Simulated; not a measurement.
Input:

```
CELL_PARAMETERS angstrom
      4.26188     0.00000     0.00000
     -2.13094     3.69090     0.00000
      0.00000     0.00000     5.54624
ATOMIC_POSITIONS crystal
  Ba 0.33333 0.66667 0.25000
  Ba 0.66667 0.33333 0.75000
  F  0.00000 0.00000 0.50000
  F  0.00000 0.00000 0.00000
  F  0.66667 0.33333 0.25000
  F  0.33333 0.66667 0.75000
```

A single point on BaF2 with a change (pressure 10 GPa), its geometry relaxed with PBEsol.

Level of theory: DFT with PBEsol, PAW potentials and a 420 eV plane-wave cutoff, noncollinear with spin-orbit coupling. Γ-centred 9×9×6 mesh, Fermi–Dirac width 0.05 eV.

Question: Predict the band gap and valence-band top at Γ.

Answer: The band gap is 5.73 eV. The valence-band top at Γ (three highest Kramers pairs, from the VBM) comes out as 0.00, -0.29, -0.49 eV.

Single points use the geometry relaxed with PBEsol. Load acts through the strain it causes; cell and atoms are relaxed under it. Whether these cells are dynamically stable was not tested. No other phases were tried under pressure. The cell was made from BaF2 (space group P6_3/mmc, No. 194; a cell from a computed database, its experimental status unchecked) by this change: pressure 10 GPa.
